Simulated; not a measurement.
Take TaS$_{2}$ in the CdI2 type structure (space group P-3m1, No. 164; a = 3.329 Å, c = 5.785 Å; layered, stacked along the Cartesian z axis) as the base.

(Cell as relaxed with PBE-D3(BJ).)

Levels (PAW): PBE-D3(BJ) (420 eV, no spin-orbit coupling); r2SCAN+rVV10 (500 eV, spin-orbit coupling left out).

Each level relaxes its own structure.

```json
[
 {"base": "volume per atom", "PBE-D3(BJ)": "18.51 Å³", "r2SCAN+rVV10": "19.48 Å³"},
 {"base": "lattice parameter a", "PBE-D3(BJ)": "3.329 Å", "r2SCAN+rVV10": "3.366 Å"},
 {"base": "band gap", "PBE-D3(BJ)": "zero", "r2SCAN+rVV10": "zero"}
]
```

Perturbation: a free-standing slab of 1 layer (3 atoms, 3 a layer) is cut normal to the stacking axis, with 15 Å of vacuum and the in-plane cell relaxed.

```csv
quantity,PBE-D3(BJ),r2SCAN+rVV10
shortest interatomic distance,2.471 Å,2.467 Å
in-plane lattice parameter a,3.344 Å,3.369 Å
excess energy per area of both faces (slab less bulk energy over the cell's area: twice a surface energy) (uncertain by up to 0.05 J/m²),0.58 J/m²,0.37 J/m²
thickness between the outermost nuclei,3.08 Å,3.04 Å
```

PBE-D3(BJ)'s shortest interatomic distance lies 0.004 Å above r2SCAN+rVV10's (0.1 %); PBE-D3(BJ)'s in-plane lattice parameter a lies 0.025 Å below r2SCAN+rVV10's; PBE-D3(BJ)'s excess energy per area of both faces lies 0.21 J/m² above r2SCAN+rVV10's; PBE-D3(BJ)'s thickness between the outermost nuclei lies 0.048 Å above r2SCAN+rVV10's. Neither level is exact; r2SCAN+rVV10 is the comparison here, not a measurement.

The excess energy carries the mismatch between the slab's and the bulk's meshes. Stability against distortions was not tested. All final runs are without spin polarisation. An odd electron count without spin: TaS2.
